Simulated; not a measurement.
A structure of Ge 3C slid on a glide plane off equilibrium:

```xyz
12
Lattice="4.0729 0.0000 0.0000 -2.0365 3.5273 0.0000 0.0000 0.4703 19.9532" Properties=species:S:1:pos:R:3 pbc="T T T"
Ge     0.0000     0.0000     0.0000
Ge     0.0000     0.0000     2.4941
Ge     0.0000     2.3515     3.3255
Ge     0.0000     2.3515     5.8197
Ge     0.0000     4.7030     6.6511
Ge     0.0000     4.7030     9.1452
Ge     0.0000     0.0000     9.9766
Ge     0.0000     0.0000    12.4708
Ge     0.0000     2.3515    13.3021
Ge     0.0000     2.3515    15.7963
Ge     0.0000     4.7030    16.6277
Ge     0.0000     4.7030    19.1218
```

Calculation: PBE (plane waves to 420 eV, PAW). Spin–orbit coupling is left out. Its k-point mesh 12×12×2, Fermi–Dirac width 0.01 eV.

**Question.** What forces act on the atoms (eV/Å, in the order given)?

**Answer.** 
| atom | Fx | Fy | Fz |
|---|---|---|---|
| Ge1 | 0.000 | -2.200 | 1.055 |
| Ge2 | 0.000 | -0.054 | -0.017 |
| Ge3 | 0.000 | 0.052 | -0.006 |
| Ge4 | 0.000 | -0.013 | 0.017 |
| Ge5 | 0.000 | 0.014 | -0.013 |
| Ge6 | 0.000 | -0.011 | 0.016 |
| Ge7 | 0.000 | 0.011 | -0.016 |
| Ge8 | 0.000 | -0.014 | 0.013 |
| Ge9 | 0.000 | 0.013 | -0.017 |
| Ge10 | 0.000 | -0.052 | 0.006 |
| Ge11 | 0.000 | 0.054 | 0.017 |
| Ge12 | 0.000 | 2.200 | -1.055 |
